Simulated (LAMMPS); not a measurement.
Dislocation glide with the stress varied; first case: a periodic row of edge dislocations in Au (fcc), 140 Å apart on the (111) plane, under a shear stress of 50 MPa at 300 K (17460 atoms).

Model: classical MD, pair style eam, the elements' _u3.eam files (universal-3 set of Foiles, Baskes and Daw) (LAMMPS).

```
stress (MPa)        speed         drag
------------  -----------  -----------
50            598 ± 7 m/s  2.4e-5 Pa s
100           738 ± 3 m/s  3.9e-5 Pa s
200           760 ± 8 m/s  7.6e-5 Pa s
```

Uncertainties are statistical and leave out the potential's own error.
